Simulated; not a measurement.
## Worked example: self-consistent single point of a (110) slab of Cl2 (cut from a parent of space group no. 64; 24 atoms in the cell) in the unnamed code

Method: PBE, PAW files (plane waves; the unnamed code).

Input:

Unnamed-code input:
```yaml
# Cl
crystal:
  lattice:
    - [8.528436, 0.000000, 0.000000]
    - [0.000000, 7.832806, 0.000000]
    - [0.000000, 0.000000, 25.500200]
  atoms:
    - { symbol: Cl, position: [0.395250, 0.766514, 0.381981] }
    - { symbol: Cl, position: [0.604750, 0.831638, 0.413248] }
    - { symbol: Cl, position: [0.895250, 0.689472, 0.344993] }
    - { symbol: Cl, position: [0.104750, 0.624349, 0.313723] }
    - { symbol: Cl, position: [0.395250, 0.266514, 0.381981] }
    - { symbol: Cl, position: [0.604750, 0.331638, 0.413248] }
    - { symbol: Cl, position: [0.895250, 0.189472, 0.344993] }
    - { symbol: Cl, position: [0.104750, 0.124349, 0.313723] }
    - { symbol: Cl, position: [0.395250, 0.050845, 0.518494] }
    - { symbol: Cl, position: [0.604750, 0.115969, 0.549760] }
    - { symbol: Cl, position: [0.895250, 0.973803, 0.481506] }
    - { symbol: Cl, position: [0.104750, 0.908680, 0.450240] }
    - { symbol: Cl, position: [0.395250, 0.550845, 0.518494] }
    - { symbol: Cl, position: [0.604750, 0.615969, 0.549760] }
    - { symbol: Cl, position: [0.895250, 0.473803, 0.481506] }
    - { symbol: Cl, position: [0.104750, 0.408680, 0.450240] }
    - { symbol: Cl, position: [0.395250, 0.335177, 0.655007] }
    - { symbol: Cl, position: [0.604750, 0.400300, 0.686277] }
    - { symbol: Cl, position: [0.895250, 0.258134, 0.618019] }
    - { symbol: Cl, position: [0.104750, 0.193011, 0.586752] }
    - { symbol: Cl, position: [0.395250, 0.835177, 0.655007] }
    - { symbol: Cl, position: [0.604750, 0.900300, 0.686277] }
    - { symbol: Cl, position: [0.895250, 0.758134, 0.618019] }
    - { symbol: Cl, position: [0.104750, 0.693011, 0.586752] }
basis:
  ecutwfc: 420.0
kpoints:
  mp_grid:
    grid: [3, 4, 1]
hamiltonian:
  xc: pbe
  pseudopotentials:
    paw: { folder: ./paw }
    kind: paw
scf:
  occupations:
    method: cold
    width: 0.1
output:
  forces: true
  eigenvalues: true
  stress: true
```

Output, abridged:

```
WARN the atoms were moved onto the symmetric positions of the space group found under crystal.symmetry.tolerance 1.0e-5 (fractional …
WARN dft: RAYON_NUM_THREADS=1 ignored (pool sized by the plan → 1); use --threads N
Pseudopotentials: kind: paw
Pseudopotential: Cl, paw, valence charge 7
Crystal: 24 atoms, lattice volume = 1703.454 Å³
Basis set: ecut = 420 eV, 33279 PW (Γ), exchange–correlation on 120×108×360 points (8 copies of the dense FFT grid, shifted against one another)
Bands: 108, of which v1, the nominal top of the filled ones, is band 84 counted from 1 (83 counted from 0)
Symmetry: 4 space group operations
Space group: P21 (ITA 4), of the structure as read, at distance tolerance 1.2e-4 Å
k-points: 6 of 12 (time reversal used)
Initial density: superposition of atomic densities (neutral atoms: chi_scale 0, normalization atom)
Initial wavefunctions: pseudopotential atomic-orbital guess
Eigensolver: davidson
Functional: x = pbe(κ = 0.804, μ = 0.2195149727645171), c = pbe(β = 0.06672455060314922)
SCF iter   1: F=—  HF=-25910.748975 eV  |F-HF|=—  |Δ(HF+E_count)|=         —  Δρ=3.10e-2  dr2=8.73e0  ethr=3.10e-3  ⟨swp⟩=8.7  Hψ=3282  notcnv=0  defer=25
all-band conjugate gradients solve this SCF's bands
preconditioner: auto → Resta (q_TF=auto, 1.854 Å⁻¹)
SCF iter   2: F=—  HF=-25908.139044 eV  |F-HF|=—  |Δ(HF+E_count)|=    2.61e0  S|Δr|=    0.00e0  Δρ=1.40e-2  dr2=1.77e0  ethr=3.10e-3  ⟨swp⟩=3.0  Hψ=1158  notcnv=0  defer=57
SCF iter   3: F=—  HF=-25907.536938 eV  |F-HF|=—  |Δ(HF+E_count)|=   6.02e-1  S|Δr|=    0.00e0  Δρ=1.63e-3  dr2=4.45e-2  ethr=1.05e-3  ⟨swp⟩=2.2  Hψ=1054  notcnv=0  defer=92
SCF iter   4: F=—  HF=-25907.528329 eV  |F-HF|=—  |Δ(HF+E_count)|=   8.61e-3  S|Δr|=    0.00e0  Δρ=4.29e-4  dr2=2.15e-3  ethr=2.65e-5  ⟨swp⟩=3.0  Hψ=1297  notcnv=0  defer=96
SCF iter   5: F=—  HF=-25907.529685 eV  |F-HF|=—  |Δ(HF+E_count)|=   1.36e-3  S|Δr|=    0.00e0  Δρ=2.03e-4  dr2=1.54e-3  ethr=1.28e-6  ⟨swp⟩=2.0  Hψ=936  notcnv=0  defer=96
SCF iter   6: F=—  HF=-25907.529373 eV  |F-HF|=—  |Δ(HF+E_count)|=   3.12e-4  S|Δr|=    0.00e0  Δρ=4.97e-5  dr2=2.33e-5  ethr=9.18e-7  ⟨swp⟩=2.0  Hψ=795  notcnv=0  defer=96
SCF iter   7: F=—  HF=-25907.529290 eV  |F-HF|=—  |Δ(HF+E_count)|=   8.32e-5  S|Δr|=    0.00e0  Δρ=1.15e-5  dr2=2.69e-6  ethr=1.38e-8  ⟨swp⟩=3.0  Hψ=1163  notcnv=0  defer=96
SCF iter   8: F=—  HF=-25907.529290 eV  |F-HF|=—  |Δ(HF+E_count)|=   4.21e-7  S|Δr|=    0.00e0  Δρ=3.89e-6  dr2=3.43e-7  ethr=1.60e-9  ⟨swp⟩=2.0  Hψ=903  notcnv=0  defer=96
SCF iter   9: F=-25907.529290 eV  HF=-25907.529290 eV  |F-HF|=4.13e-8  |Δ(HF+E_count)|=   1.01e-7  S|Δr|=    0.00e0  Δρ=1.44e-6  dr2=5.75e-8  ethr=5.95e-11  ⟨swp⟩=22.7  Hψ=4822  notcnv=0
SCF 1 converged in 9 iterations: F = -25907.529290 eV  dr2 = 5.75e-8
SCF converged after 9 iterations
Stability not checked (fill_not_monotonic)
Free energy (F): -25907.529290 eV
Harris-Foulkes:  -25907.529290 eV  (|F-HF|=4.13e-8)
Internal energy: -25907.529290 eV  (E = F + TS)
E sigma→0 (E₀):  -25907.529290 eV
Fermi energy:    -2.830102 eV
Step filling:    the computed levels leave a gap of 2.2042 eV = 22.0 smearing widths
--- Per-component energies (eV) ---
  E_band       = -1641.396343
  E_kinetic    = 3633.163442
  E_local      = -63668.405814  (includes V_loc(G=0)·N_el)
  E_nonlocal   = 752.555172
  E_hartree    = 30235.054485
  E_xc         = -2556.832641
  E_vxc        = -2764.720071  (∫ρ·V_xc dr)
  E_paw        = -15812.913126  (= ΣΔE_a)
  E_vpaw       = -64.086291  (= ΣTr[D̂ρ^β])
  E_aug_tail   = 0.002648  (compensation charges beyond the density's cutoff)
  E_ewald      = 21509.846544
  E_smearing   = 0.000000  (= −TS)
  E_closure    = -0.000000  (closes the sum)
  Σ components = -25907.529290   (vs F -25907.529290, Δ=0.00e0)
--- Forces (eV/Å), atoms counted from 1 ---
  atom   1  Cl    -0.04644462    -0.02097730    -0.08424303
  atom   2  Cl     0.08495977     0.01302569    -0.03988890
  atom   3  Cl     0.10261665    -0.01674635    -0.09733948
  atom   4  Cl    -0.13744115     0.06074609     0.05049743
  atom   5  Cl    -0.04644462    -0.02097730    -0.08424303
  atom   6  Cl     0.08495977     0.01302569    -0.03988890
  atom   7  Cl     0.10261665    -0.01674635    -0.09733948
  atom   8  Cl    -0.13744115     0.06074609     0.05049743
  atom   9  Cl    -0.03016386     0.01143497     0.01403356
  atom  10  Cl     0.02644278    -0.01440000    -0.01888985
  atom  11  Cl    -0.03016386    -0.01143497    -0.01403356
  atom  12  Cl     0.02644278     0.01440000     0.01888985
  atom  13  Cl    -0.03016386     0.01143497     0.01403356
  atom  14  Cl     0.02644278    -0.01440000    -0.01888985
  atom  15  Cl    -0.03016386    -0.01143497    -0.01403356
  atom  16  Cl     0.02644278     0.01440000     0.01888985
  atom  17  Cl     0.10261665     0.01674635     0.09733948
  atom  18  Cl    -0.13744115    -0.06074609    -0.05049743
  atom  19  Cl    -0.04644462     0.02097730     0.08424303
  atom  20  Cl     0.08495977    -0.01302569     0.03988890
  atom  21  Cl     0.10261665     0.01674635     0.09733948
  atom  22  Cl    -0.13744115    -0.06074609    -0.05049743
  atom  23  Cl    -0.04644462     0.02097730     0.08424303
  atom  24  Cl     0.08495977    -0.01302569     0.03988890
  max |Σ_I F_I| component: 1.22e-4 eV/Å
--- Stress (GPa, compression-positive) ---
       -0.107887       0.000000       0.000000
        0.000000       0.295737      -0.075538
        0.000000      -0.075538       0.176576
  P = ⅓ Tr σ = 0.1215 GPa (1.215 kbar)
  The stress holds the Pulay correction. Without it, at fixed plane waves, as pw.x and ABINIT print it: P = 0.1194 GPa
--- Band table (eV; the first three rows and the last of 6) ---
  k-point 0: bands = ["-20.5966", "-20.5018", "-20.4462", "-20.4247", "-20.3879", "-20.3868", "-20.3684", "-20.3447", "-20.3266", "-20.3067", "-20.2730", "-20.2624", "-16.7568", "-16.6452", "-16.6037", "-16.5602", "-16.4802", "-16.4554", "-16.3236", [...]
  k-point 1: bands = ["-20.5787", "-20.4894", "-20.4774", "-20.4314", "-20.3829", "-20.3748", "-20.3673", "-20.3351", "-20.3184", "-20.3168", "-20.2848", "-20.2711", "-16.7386", "-16.6342", "-16.6321", "-16.5694", "-16.4739", "-16.4549", "-16.3221", [...]
  k-point 2: bands = ["-20.5323", "-20.5323", "-20.4596", "-20.4596", "-20.3723", "-20.3723", "-20.3466", "-20.3466", "-20.3109", "-20.3109", "-20.2935", "-20.2935", "-16.6911", "-16.6911", "-16.6001", "-16.6001", "-16.4612", "-16.4612", "-16.3201", [...]
  k-point 5: bands = ["-20.4902", "-20.4902", "-20.4350", "-20.4350", "-20.3912", "-20.3912", "-20.3709", "-20.3709", "-20.3256", "-20.3256", "-20.3122", "-20.3122", "-16.5618", "-16.5618", "-16.5104", "-16.5104", "-16.4358", "-16.4358", "-16.3556", [...]
```

The run converged in 9 iterations.

The starting cell comes from a database of computed structures (which also holds hypothetical and non-ambient phases and stackings), without a prior relaxation at this level. The slab is cut from that crystal, and its faces are unrelaxed. Its lattice was rescaled in the plane by a random factor within 2.5 % of one. Spin polarisation is off, which suits this slab: the cut runs between the Cl2 molecules and leaves them whole and closed-shell. Plain PBE lacks the dispersion forces that largely hold such a molecular crystal together, so the forces and stress lack them too.

Cost on one core of a shared machine: roughly 60 s.
